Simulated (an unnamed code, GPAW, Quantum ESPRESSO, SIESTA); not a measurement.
**One structure in several programs: CuZn (Pm-3m, 2 atoms in the cell)**

Relaxation of cell and atoms.

```
CuZn
1.0
    2.95000     0.00000     0.00000
    0.00000     2.95000     0.00000
    0.00000     0.00000     2.95000
Zn Cu
1 1
Direct
  0.50000   0.50000   0.50000
  0.00000   0.00000   0.00000
```

Shared settings, as the unnamed code writes them: kpoints.mp_grid.grid = 15 15 15; scf.occupations.method = gaussian; scf.occupations.width = 0.272 eV. Potentials and cutoffs stand in the table.

| code | model | final volume (Å³/atom) | cutoff |
|---|---|---|---|
| unnamed code | PBE, default PAW files | 13.02 | default |
| Quantum ESPRESSO | PBE, PSlibrary PAW (PBE) pseudopotentials | 12.81 | 50 Ry |
| SIESTA | GGA PBE, numerical atomic orbitals DZP, PseudoDojo PBE standard norm-conserving potentials (rewritten from UPF to PSML) | 12.79 | grid 300 Ry |
| GPAW | PBE, GPAW PAW datasets PBE (gpaw-data 1.0.1) | 13.02 | 800 eV |

On the unnamed code's run: spin polarisation is off.

The spread over the programs that give each value: final volume within 0.23 Å³/atom.

SIESTA uses small atom-centred bases, whose incompleteness enters pressures, forces and empty levels differently from a plane-wave cutoff. The programs treat the finite-basis stress differently while the cell relaxes: the unnamed code adds an estimate of it.

The starting cell has typed, rounded lattice constants, without a prior relaxation at this level.

Keys are those of the unnamed code.
